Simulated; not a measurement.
## A computed series for MgS: response to strain

The parent structure is MgS in the rock salt structure (space group Fm-3m, No. 225; a = 5.203 Å).

Strains are applied to the cell and any free atomic positions relax.

All numbers come from r2SCAN (PAW; 500 eV plane waves; no SOC).

Candidates:
(a) isotropic strain −3.00 %
(b) isotropic strain −2.00 %
(c) isotropic strain −0.50 %
(d) isotropic strain −1.50 %
(e) isotropic strain −1.00 %

Base values:

The band gap comes out as 3.46 eV.

Q: Order them by band gap, highest first.

A: (a) isotropic strain −3.00 % (3.65 eV), (b) isotropic strain −2.00 % (3.59 eV), (d) isotropic strain −1.50 % (3.56 eV), (e) isotropic strain −1.00 % (3.53 eV), (c) isotropic strain −0.50 % (3.49 eV)

Whether these cells are dynamically stable was not tested.
